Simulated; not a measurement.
Step 2 of the relaxation of Sb on the As site in zinc-blende GaAs, charge 0: positions (Å) and forces (eV/Å). Level of theory: PBE, PAW (plane waves to 420 eV). 2×2×2 shifted k-points, no spin polarisation. The relaxation began from host sites, with small random moves.

```
64
Lattice="11.4913 0.0000 0.0000 0.0000 0.0000 -11.4913 0.0000 11.4913 0.0000" Properties=species:S:1:pos:R:3:forces:R:3 pbc="T T T"
Ga     0.0017     0.0010     0.0057    0.0168   -0.0104   -0.0542
Ga    -0.1019     2.7899    -2.9490    0.1070    0.1084    0.0793
Ga     2.9911     2.7736     0.0945   -0.2620    0.1981   -0.1953
Ga     2.8694    -0.0054    -2.8803   -0.0145    0.0007    0.0677
Sb     1.4393     4.3001    -1.4425    0.0942    0.0943    0.1062
As     1.4333     1.4166    -4.3294   -0.0504   -0.0031   -0.0003
As     4.3491     1.3964    -1.4432   -0.0165    0.0281    0.0311
As     4.3318     4.3065    -4.3326    0.0041    0.0650    0.0139
Ga    -0.0752     5.8461     0.0945    0.1322   -0.1865   -0.2260
Ga    -0.0086     8.6285    -2.8834    0.0494   -0.0146    0.0770
Ga     2.8787     8.6316     0.0101   -0.0413   -0.0309   -0.0724
Ga     2.9568     5.8556    -2.9740   -0.1749   -0.1968    0.2236
As     1.4345    10.0540    -1.4363    0.0021    0.0079   -0.0026
As     1.4306     7.2267    -4.3546    0.0206   -0.0614    0.0388
As     4.3404     7.2144    -1.4287   -0.0274   -0.0243   -0.0548
As     4.3157    10.0616    -4.3126   -0.0210   -0.0200   -0.0163
Ga    -0.0077    -0.0037    -5.7538    0.1160   -0.0335   -0.0428
Ga    -0.0098     2.8690    -8.6191    0.0752    0.0363    0.0257
Ga     2.8768     2.8691    -5.7420   -0.0600    0.0277   -0.0399
Ga     2.8792    -0.0132    -8.6025   -0.0873   -0.0219    0.0312
As     1.4362     4.3028    -7.1826   -0.0040    0.0052    0.0046
As     1.4402     1.4100   -10.0219    0.0307    0.0234   -0.0550
As     4.3089     1.4337    -7.1793    0.0135   -0.0097    0.0034
As     4.3446     4.3127   -10.0161   -0.0023   -0.0365   -0.0170
Ga    -0.0043     5.7435    -5.7559    0.0354   -0.0221    0.0245
Ga    -0.0211     8.6361    -8.5978    0.1002    0.0143   -0.0022
Ga     2.8887     8.6401    -5.7651   -0.0714    0.0153   -0.0252
Ga     2.8735     5.7509    -8.6062   -0.0264   -0.0383   -0.0239
As     1.4329    10.0572    -7.1807   -0.0046    0.0227    0.0089
As     1.4405     7.2229   -10.0161   -0.0286   -0.0148    0.0066
As     4.3185     7.1851    -7.1834   -0.0183    0.0034    0.0282
As     4.3140    10.0560   -10.0452    0.0114    0.0199    0.0067
Ga     5.7630    -0.0158     0.0163    0.0210   -0.0261   -0.1205
Ga     5.7533     2.8737    -2.8791   -0.0014    0.0093    0.0770
Ga     8.6206     2.8700     0.0073   -0.0128    0.0228   -0.0666
Ga     8.5960    -0.0194    -2.8924   -0.0167   -0.0209    0.1170
As     7.1894     4.3071    -1.4377   -0.0134    0.0162    0.0015
As     7.1771     1.4334    -4.3161    0.0036    0.0013   -0.0225
As    10.0129     1.3953    -1.4381    0.0584    0.0448   -0.0001
As    10.0157     4.3098    -4.3449    0.0630   -0.0209    0.0432
Ga     5.7558     5.7428     0.0037   -0.0144   -0.0182   -0.0401
Ga     5.7571     8.6314    -2.8847    0.0191    0.0143    0.1135
Ga     8.6039     8.6293     0.0133   -0.0271    0.0364   -0.0995
Ga     8.6122     5.7555    -2.8818    0.0145   -0.0453    0.0643
As     7.1803    10.0526    -1.4354    0.0078   -0.0165   -0.0035
As     7.1790     7.1856    -4.3176   -0.0188    0.0056    0.0181
As    10.0245     7.2172    -1.4376    0.0415   -0.0513    0.0236
As    10.0513    10.0577    -4.3197   -0.0243    0.0092    0.0185
Ga     5.7447     0.0012    -5.7501   -0.0003    0.0022    0.0038
Ga     5.7651     2.8536    -8.6032    0.0009    0.1236    0.0187
Ga     8.6017     2.8597    -5.7641   -0.0253    0.0931   -0.0271
Ga     8.6194    -0.0041    -8.6150   -0.0036    0.0018   -0.0009
As     7.1797     4.3114    -7.1829    0.0134   -0.0383    0.0001
As     7.1896     1.4293   -10.0511   -0.0067    0.0150    0.0227
As    10.0525     1.4307    -7.1844   -0.0189    0.0141   -0.0023
As    10.0310     4.3135   -10.0282    0.0075    0.0290   -0.0199
Ga     5.7514     5.7441    -5.7527    0.0430   -0.0408   -0.0534
Ga     5.7479     8.6225    -8.6154    0.0094   -0.0301   -0.0048
Ga     8.6134     8.6234    -5.7419    0.0120   -0.0335   -0.0305
Ga     8.6090     5.7513    -8.6067   -0.0455   -0.0527    0.0370
As     7.1823    10.0545    -7.1799   -0.0058    0.0194   -0.0074
As     7.1799     7.1844   -10.0477    0.0110    0.0047   -0.0061
As    10.0459     7.1850    -7.1757   -0.0084    0.0057   -0.0154
As    10.0490    10.0604   -10.0533    0.0192   -0.0196    0.0117
```

The cell's energy here lies 0.043 eV above the relaxed end, reached after 4 steps.
